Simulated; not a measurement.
Starting structure for CO on the 1x1 (111) surface of ScAl3 (cut with top plane 3 Al + Sc), one in a 1x1 cell, started at the site 'top Sc'.

Host crystal: ScAl3, a metal or without a clear band gap (PBE).

```xyz
18
Lattice="5.8071 0.0000 0.0000 -2.9035 5.0291 0.0000 0.0000 0.0000 26.5000" Properties=species:S:1:pos:R:3 pbc="T T T"
Al     1.4341     0.8280     9.5534
Al     4.3729     0.8280     9.5534
Al     2.9035     3.3731     9.5534
Sc     0.0000     3.3527     9.7073
Al     1.4743     4.2039    12.0168
Al    -1.4743     4.2039    12.0168
Al     0.0000     1.6503    12.0168
Sc     2.9035     1.6764    12.1023
Al    -1.4743     2.5015    14.4832
Al     1.4743     2.5015    14.4832
Al     2.9035     0.0260    14.4832
Sc     0.0000     0.0000    14.3977
Al     1.4694     0.8484    16.9466
Al     4.3377     0.8484    16.9466
Al     2.9035     3.3324    16.9466
Sc     0.0000     3.3527    16.7927
C      0.0000     3.3527    19.8666
O      0.0000     3.3527    21.0166
```

Level of theory: PBE (plane waves to 420 eV, PAW).

Set-up: 18 atoms, 7.4 Å thick at the start under the adsorbate (thin: gaps and levels are the slab's own); mesh 6x6x1; 0.1 eV smearing; dipole correction on; 8 atoms held, the rest relaxed; held to the start's symmetry, so lower structures may exist; no spin, no spin-orbit, no U, no dispersion correction. Held atoms (counted from 1): 1, 2, 3, 4, 5, 6, 7, 8.

Which atoms move most when this structure relaxes, how far, and what energy is gained?

the energy falls by 0.70 eV. At the end it is bonded to Sc. In PBE it is, or lies within 0.03 eV of, the lowest of the starts that converged. Moves over a fifth of the largest (Å, atoms counted from 1):

| atom | Δx | Δy | Δz |
|---|---|---|---|
| C17 | 0.00 | 0.00 | -0.85 |
| O18 | 0.00 | 0.00 | -0.85 |

Path of the relaxation:

```json
[
 {"step": "1", "E − E_final (eV)": "0.701", "largest force component (eV/Å)": "1.245"},
 {"step": "2", "E − E_final (eV)": "0.432", "largest force component (eV/Å)": "0.832"},
 {"step": "3", "E − E_final (eV)": "0.280", "largest force component (eV/Å)": "1.461"},
 {"step": "4", "E − E_final (eV)": "0.092", "largest force component (eV/Å)": "0.714"},
 {"step": "5", "E − E_final (eV)": "0.018", "largest force component (eV/Å)": "0.347"},
 {"step": "6", "E − E_final (eV)": "0.002", "largest force component (eV/Å)": "0.162"},
 {"step": "7", "E − E_final (eV)": "0.000", "largest force component (eV/Å)": "0.015"},
 {"step": "8", "E − E_final (eV)": "0.000", "largest force component (eV/Å)": "0.015"}
]
```
